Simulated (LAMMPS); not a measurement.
System: a symmetric tilt boundary about [001] in NiAl (CsCl type), boundary plane (510) of one grain on (5-10) of the other.

Computed with classical force field (static), pair style meam, file MoCoNiVFeAlCr_2nn.meam; code LAMMPS.

```
Quantity                                                    Value
------------------------------------  ---------------------------
boundary energy (lowest found)                          1.03 J/m²
excess volume                                              0.24 Å
Σ                                                              13
rotation about the axis                                   22.62 °
disorientation (full cubic symmetry)                      22.62 °
largest excess energy of an atom                          0.43 eV
lattice constant at 0 K                                   2.877 Å
cost                                  very roughly 6 core-minutes
```

Potential: file MoCoNiVFeAlCr_2nn.meam of the LAMMPS distribution; its header cites Wang, J., Kwon, H., Kim, H.S. et al. A neural network model for high entropy alloy design. npj Comput Mater 9, 60 (2023).
